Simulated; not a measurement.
Competing configurations of interstitial Li in zinc-blende ZnS, charge +1, each relaxed. Neighbours of the defect centre in Å:

A. started at void with 4S nearest: S 2.35, S 2.35, S 2.35, S 2.35
B. started at void with 4Zn nearest: Zn 2.54, Zn 2.55, Zn 2.55, Zn 2.55

The numbers are results of PBE, PAW (plane waves to 420 eV), not measurements. Details: 64-site cell; 2×2×2 shifted k-points; host gap 2.01 eV; charged states image-corrected; energies good to tenths of an eV.

A is the lowest of those found; B lies 0.29 eV above it.
